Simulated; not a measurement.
Model: Si(100) 2x1 dimer surface, one row of 4 dimers, 5 layers, bottom layer H-capped and fixed, every top atom capped by H; cell 7.7 x 15.3 Å; two neighbouring H replaced by NH2; about 5 Å thick over the host's atoms, 24 atoms held; the lower dihydride is canted and the layers over it are shifted sideways by a few tenths of an Å, alike in all states. The numbers are results of PBE-D3(BJ) (plane waves to 420 eV, PAW), not measurements. Sampling: 2x1x1 k points. The slab states were run without spin polarisation. No Hubbard U. Results hold for this slab, coverage and mesh. Electronic energies at 0 K: ends relaxed, saddle points by climbing-image NEB or a search from the band's top, no zero-point energy. The program's default check of the saddle order raised no doubt, which doesn't prove first order. The ends were relaxed from one prepared geometry each.

Elementary step: the surface fragment of DMZ exchanges a second ligand with a neighbouring N-H group, starting from the surface left by an earlier step (DMZ exchanges a ligand with a surface N-H group and alkane forms), after CH4 has left.

Start:

```
atom     x (Å)   y (Å)   z (Å)
------  ------  ------  ------
Si(32)   1.674   8.302   7.631
N(62)   -2.758   8.274   9.215
H(64)   -2.796   7.364   9.678
N(65)    0.857   8.223   9.232
H(66)    1.379   8.723   9.956
H(67)    0.763   7.254   9.549
Zn(a0)  -1.390   9.402   9.805
C(a5)   -0.606  10.873  10.783
H(a6)    0.482  10.787  10.887
H(a7)   -0.825  11.822  10.278
H(a8)   -1.049  10.920  11.787
```

End:

| atom | x (Å) | y (Å) | z (Å) |
|---|---|---|---|
| Si(32) | 1.652 | 8.318 | 7.673 |
| N(62) | -2.780 | 8.416 | 9.231 |
| H(64) | -3.236 | 7.937 | 10.007 |
| N(65) | 0.877 | 8.379 | 9.242 |
| H(66) | 0.063 | 10.699 | 10.855 |
| H(67) | 1.293 | 7.778 | 9.956 |
| Zn(a0) | -0.953 | 8.371 | 9.274 |
| C(a5) | -0.833 | 11.121 | 11.326 |
| H(a6) | -0.673 | 12.190 | 11.506 |
| H(a7) | -1.698 | 10.994 | 10.664 |
| H(a8) | -1.024 | 10.614 | 12.279 |

Task: Give the geometry at the top of the path.

Result: 
```csv
atom,x (Å),y (Å),z (Å)
Si(32),1.65,8.32,7.65
N(62),-2.89,8.35,9.27
H(64),-3.20,7.57,9.86
N(65),0.88,8.34,9.24
H(66),0.54,9.44,9.96
H(67),1.20,7.58,9.85
Zn(a0),-1.09,8.76,9.50
C(a5),-0.25,10.42,10.66
H(a6),0.72,10.87,10.92
H(a7),-0.82,11.21,10.14
H(a8),-0.75,10.17,11.60
```
It lies 1.43 eV over the start.

Here DMZ is dimethylzinc.
